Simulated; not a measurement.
```
CELL_PARAMETERS angstrom
      4.15038     0.00000     0.00000
      0.00000     4.15038     0.00000
      0.00000     0.00000    20.42539
ATOMIC_POSITIONS crystal
  Sr 0.00000 0.00000 0.00139
  O  0.50000 0.50000 0.99998
  Ti 0.50000 0.50000 0.09332
  O  0.50000 0.00000 0.09332
  O  0.00000 0.50000 0.09332
  Sr 0.00000 0.00000 0.18525
  O  0.50000 0.50000 0.18666
  Hf 0.50000 0.50000 0.28901
  O  0.50000 0.00000 0.28888
  O  0.00000 0.50000 0.28888
  Sr 0.00000 0.00000 0.38968
  O  0.50000 0.50000 0.39013
  Hf 0.50000 0.50000 0.49180
  O  0.50000 0.00000 0.49175
  O  0.00000 0.50000 0.49175
  Sr 0.00000 0.00000 0.59332
  O  0.50000 0.50000 0.59332
  Hf 0.50000 0.50000 0.69484
  O  0.50000 0.00000 0.69490
  O  0.00000 0.50000 0.69490
  Sr 0.00000 0.00000 0.79696
  O  0.50000 0.50000 0.79651
  Hf 0.50000 0.50000 0.89763
  O  0.50000 0.00000 0.89776
  O  0.00000 0.50000 0.89776
```

Level of theory: PBE (plane waves to 420 eV, PAW). Spin–orbit coupling is left out; the runs are not spin-polarised; PBE gaps are too small against experiment. Its k-point mesh 6×6×1, Fermi–Dirac width 0.01 eV.

### Question
This cell holds two materials in layers. Name them, and give its gap.

### Answer
A (001) superlattice of 1 unit cells of SrTiO3 and 4 of SrHfO3 (both in the cubic perovskite type), in-plane lattice that of SrHfO3; the cell holds Sr5O15Ti1Hf4 (SrHfO3 held in this type, which need not be the stable form; untilted and non-polar, as the cell's symmetry holds it, where a distortion can lie lower).
```
Quantity                                                                                   Value
-------------------------------------------------------------------------  ---------------------
strain of bulk SrTiO3 held on this lattice, in plane and along the normal  +5.43 %, then -2.81 %
PBE gap of the superlattice over the mesh and listed points off it                       1.87 eV
```
